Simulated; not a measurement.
Band offsets of GaP less AlAs at a (001) junction, both in the zinc blende type on the lattice of GaP, plain interfaces, from a 6/6 superlattice relaxed at PBE. Every level ran on that geometry; hybrids on coarser meshes.

Values marked by level come from PBE (plane waves to 420 eV, PAW); HSE06 (plane waves to 420 eV, PAW). Geometries and values that name no level are of the first. Scalar-relativistic, without spin–orbit coupling; PBE gaps are too small against experiment. Its k-point mesh 6×6×1, Fermi–Dirac width 0.01 eV. HSE06 ran on meshes of its own (5×5×4, 4×4×1); its edges and gaps are taken over the mesh and over extra points off it, mostly where PBE has its edges.

| level | valence offset (eV) | conduction offset (eV) | alignment |
|---|---|---|---|
| PBE | -0.07 | +0.33 | type I |
| HSE06 edges, PBE line-up | ___ | ___ | – |
| HSE06 | ___ | ___ | – |

Task: What belongs in the gaps?

Result: 
- HSE06 edges, PBE line-up, valence offset (eV): -0.06
- HSE06 edges, PBE line-up, conduction offset (eV): +0.47
- HSE06, valence offset (eV): -0.09
- HSE06, conduction offset (eV): +0.44

Against the last row, PBE's valence offset differs by +0.02 eV and its conduction offset by -0.11 eV (PBE less that row).
